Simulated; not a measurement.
Start from Na in the bcc (W type) structure (space group Im-3m, No. 229; a = 4.2223 Å).

Structures relaxed with r2SCAN/PAW, no spin-orbit coupling, earlier PAW set.

Base:

Simulated powder pattern, Cu Kα, λ = 1.54184 Å (kinematic, ideal powder, no thermal factors, no anomalous dispersion; the 10 strongest lines at most, above 2 %, up to 2θ = 90°):

```tsv
2θ (°)	I/Imax (%)	hkl
29.93	100	(110)
42.84	18	(200)
53.13	36	(211)
62.19	10	(220)
70.53	13	(310)
78.47	3.0	(222)
86.18	14	(321)
```

Perturbation: H replaces 75.0 % of the Na, ordered in a cell of 4 atoms (starting symmetry R-3m) and fully relaxed.

Starting cell:

```xyz
4
Lattice="-1.4262 1.4262 1.4262 -1.4262 -4.2785 1.4262 4.2785 1.4262 1.4262" Properties=species:S:1:pos:R:3 pbc="T T T"
H      0.0000     0.0000     0.0000
Na     2.8524     0.0000     2.8524
H      1.4262    -1.4262     1.4262
H      1.4262     1.4262     1.4262
```

### Question
Where do the lines fall after the change?

### Answer

Simulated powder pattern, Cu Kα, λ = 1.54184 Å (kinematic, ideal powder, no thermal factors, no anomalous dispersion; the 10 strongest lines at most, above 2 %, up to 2θ = 90°):

```tsv
2θ (°)	d (Å)	I/Imax (%)	hkl
31.26	2.862	100	(110)
44.79	2.024	28	(200)
55.63	1.652	36	(211)
65.20	1.431	14	(220)
74.08	1.280	13	(310)
82.58	1.168	4.0	(222)
```

The indices refer to each structure's own conventional cell; one index is shown for lines that coincide.

These are small ordered cells, not random alloys; other orderings at the same x differ. No phonon test of stability was made. All final runs are without spin polarisation. The cell changed shape so far that it is another structure: a hypothetical cubic NaH3 (Im-3m, a = 4.047 Å) in which Na alone forms the bcc lattice and H sits at the edge midpoints and face centres of the cubic cell. Symmetry keeps the forces on the atoms at zero throughout, so H could not pair into H2 molecules.
